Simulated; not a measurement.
Start from HfN in the rock salt structure (space group Fm-3m, No. 225; a = 4.525 Å). Axes: x, y, z lie along the cube axes.

Calculations: unnamed code, r2SCAN, PAW, cutoff 500 eV, without spin-orbit coupling.

For the base:

```
Property                        Result
-----------------------------  -------
Pressure                       0.0 GPa
Shortest interatomic distance  2.263 Å
```

It is then changed as follows: uniaxial strain ε_xx = +4.07 %, all other strain components held at zero, atoms relaxed at fixed cell.

Problem. Estimate the effect on the energy relative to the base.

Solution. The energy grows by 31 meV/atom.

Problem. What happens to the pressure?

Solution. The pressure (mean of the normal stresses, compression positive) goes from zero to -9.5 GPa.

Problem. How does this affect the shortest interatomic distance?

Solution. The shortest interatomic distance is still 2.263 Å.

Without a gap, meshes like the base's 18×18×18 leave anisotropic stresses uncertain by several tenths of a GPa, and small strain energies with them. Whether these cells are dynamically stable was not tested. The final runs are not spin-polarised. An odd electron count without spin: HfN.
